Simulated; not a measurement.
We consider PbSe (Cmcm, No. 63, 4 atoms in the cell; start mp-1063670; high-pressure phase), described by PBEsol (plane waves, PAW).

Settings: plane-wave cutoff 520 eV, 8×8×8 k mesh, Fermi–Dirac smearing 0.01 eV, scalar-relativistic PAW data made under PBE.

Cell (relaxed at this level):

```xyz
4
Lattice="2.1183 -5.9087 0.0000 2.1183 5.9087 0.0000 0.0000 0.0000 4.4173" Properties=species:S:1:pos:R:3 pbc="T T T"
Pb     2.1183    -1.5106     3.3130
Pb     2.1183     1.5106     1.1043
Se     2.1183    -4.3300     3.3130
Se     2.1183     4.3300     1.1043
```

### Question
Estimate the band gap, Γ–Γ gap and bulk modulus that the calculation returns.

### Answer

* **band gap**: 0.72 eV (on the SCF k mesh)
* **Γ–Γ gap**: 4.79 eV
* **bulk modulus**: 36.7 GPa

Note: the relaxation could not lower the start's symmetry, so the cell can be a saddle point above a distorted one; the bulk modulus is −V dP/dV from two relaxed cells at ±2 % in volume.

Spin–orbit coupling is not included; with these elements it can move the gap by several tenths of an eV or more.

Static lattice: no zero-point or thermal effects.

A start named mp-… is a Materials Project structure, which need not be a measured phase.

The program is a quantum-chemistry and plane-wave code.
